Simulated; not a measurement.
Worked example: self-consistent single point of BeO (P6_3mc, 4 atoms in the cell) in the unnamed code.

Method of the run: PBE, PAW files (plane waves; the unnamed code).

The change in words: lattice scaled by 0.98. Reference geometry:
```xyz
4
Lattice="2.7172 0.0000 0.0000 -1.3586 2.3531 0.0000 0.0000 0.0000 4.4132" Properties=species:S:1:pos:R:3 pbc="T T T"
Be     0.0000     1.5688     0.0007
Be     1.3586     0.7844     2.2073
O      0.0000     1.5688     1.6653
O      1.3586     0.7844     3.8719
```

Reference input (self-consistent single point, DFT, PBE, plane waves, PAW files): kpoints.mp_grid.grid = 9 9 5; hamiltonian.xc = pbe; hamiltonian.pseudopotentials = {kind: paw} (the program's default PAW files); scf.occupations.method = fixed. This run's input differs from it in these lines:

Unnamed-code input:
```diff
@@ -3,10 +3,10 @@
   lattice:
-    - [2.71718100, 0.00000000, 0.00000000]
-    - [-1.35859100, 2.35314800, 0.00000000]
-    - [0.00000000, 0.00000000, 4.41321600]
+    - [2.66283700, 0.00000000, 0.00000000]
+    - [-1.33141900, 2.30608500, 0.00000000]
+    - [0.00000000, 0.00000000, 4.32495200]
   atoms:
-    - { symbol: Be, position_ang: [-0.00000169, 1.56876612, 0.00070611] }
-    - { symbol: Be, position_ang: [1.35859169, 0.78438188, 2.20731411] }
-    - { symbol: O, position_ang: [-0.00000169, 1.56876612, 1.66528293] }
-    - { symbol: O, position_ang: [1.35859169, 0.78438188, 3.87189093] }
+    - { symbol: Be, position_ang: [-0.00000166, 1.53739077, 0.00069199] }
+    - { symbol: Be, position_ang: [1.33141966, 0.76869423, 2.16316799] }
+    - { symbol: O, position_ang: [-0.00000166, 1.53739077, 1.63197739] }
+    - { symbol: O, position_ang: [1.33141966, 0.76869423, 3.79445339] }
 kpoints:
```

The program printed (abridged):

```
SCF iter   1: F=—  HF=-1327.443152 eV  |F-HF|=—  |Δ(HF+E_count)|=         —  Δρ=1.33e-1  dr2=4.10e0  ethr=3.10e-3  ⟨swp⟩=5.4  Hψ=2429  notcnv=0  defer=72
all-band conjugate gradients solve this SCF's bands
preconditioner: auto → none
SCF iter   2: F=—  HF=-1326.445647 eV  |F-HF|=—  |Δ(HF+E_count)|=   9.98e-1  Δρ=6.33e-2  dr2=4.71e-1  ethr=3.10e-3  ⟨swp⟩=2.2  Hψ=1156  notcnv=0  defer=9
SCF iter   3: F=—  HF=-1326.347650 eV  |F-HF|=—  |Δ(HF+E_count)|=   9.80e-2  Δρ=2.03e-2  dr2=6.69e-2  ethr=2.94e-3  ⟨swp⟩=2.3  Hψ=782  notcnv=0  defer=68
SCF iter   4: F=—  HF=-1326.361497 eV  |F-HF|=—  |Δ(HF+E_count)|=   1.38e-2  Δρ=2.74e-3  dr2=1.41e-3  ethr=4.18e-4  ⟨swp⟩=2.0  Hψ=522  notcnv=0  defer=72
SCF iter   5: F=—  HF=-1326.362279 eV  |F-HF|=—  |Δ(HF+E_count)|=   7.82e-4  Δρ=2.93e-4  dr2=1.14e-5  ethr=8.79e-6  ⟨swp⟩=2.9  Hψ=786  notcnv=0  defer=72
SCF iter   6: F=—  HF=-1326.362508 eV  |F-HF|=—  |Δ(HF+E_count)|=   2.29e-4  Δρ=9.57e-6  dr2=8.01e-9  ethr=6.25e-10  ⟨swp⟩=5.1  Hψ=2589  notcnv=0
SCF iter   7: F=-1326.362508 eV  HF=-1326.362508 eV  |F-HF|=5.44e-10  |Δ(HF+E_count)|=   1.61e-8  Δρ=2.01e-6  dr2=3.08e-10  ethr=5.01e-11  ⟨swp⟩=1.7  Hψ=1373  notcnv=0
SCF 1 converged in 7 iterations: F = -1326.362508 eV  dr2 = 3.08e-10
Free energy (F): -1326.362508 eV
Internal energy: -1326.362508 eV  (E = F + TS)
E sigma→0 (E₀):  -1326.362508 eV
Fermi energy:    6.338312 eV
--- Forces (eV/Å), atoms counted from 1 ---
  atom   1  Be    -0.00000000    -0.00000000    -0.02164812
  atom   2  Be     0.00000000     0.00000000    -0.02164812
  atom   3  O     -0.00000000     0.00000000     0.02164030
  atom   4  O      0.00000000    -0.00000000     0.02164030
--- Stress (GPa, compression-positive) ---
       12.539379      -0.000000      -0.000000
        0.000000      12.539379       0.000000
       -0.000000       0.000000      12.774388
  P = ⅓ Tr σ = 12.6177 GPa (126.177 kbar)
  The stress holds the Pulay correction. Without it, at fixed plane waves, as pw.x and ABINIT print it: P = 12.0724 GPa
```

The run converged in 7 iterations. Against the reference run the free energy rises by 13.9 meV/atom, the pressure goes from -1.26 to 12.62 GPa, the largest force moves little (0.025 to 0.022 eV/Å) and the gap on the mesh goes from 7.404 to 8.038 eV.

The starting cell comes from a database of computed structures (which also holds hypothetical and non-ambient phases and stackings), without a prior relaxation at this level. Its lattice was rescaled by a random factor within 2.5 % of one. For this run, on top of that: lattice scaled by 0.98. With a pressure of about 13 GPa the cell is away from its equilibrium volume at this level. The unnamed code's pressure includes its estimate of the finite-basis (Pulay) stress. Without the estimate this run gives 12.07 GPa.
